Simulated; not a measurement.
# NbSi2 (model structure, started from the AlB2 type, P6/mmm, No. 191, 3 atoms in the cell): properties by level of theory

| level (code) | lattice parameter a (Å) | lattice parameter c (Å) | enthalpy of formation (eV/atom) |
|---|---|---|---|
| PBE | 4.403 | 2.654 | -0.086 |
| PBEsol | 4.362 | 2.632 | -0.184 |
| PBE-D3(BJ) | 4.339 | 2.625 | -0.201 |

The program's density-functional and Hartree–Fock values are scalar-relativistic unless marked +SOC, with PAW data made under PBE.

Computed values are for the static lattice.

A model structure was made by putting elements into a prototype or built by hand; it is no filed structure, need not be a known phase, and can be a saddle point held by its symmetry.

The program is an electronic-structure code.
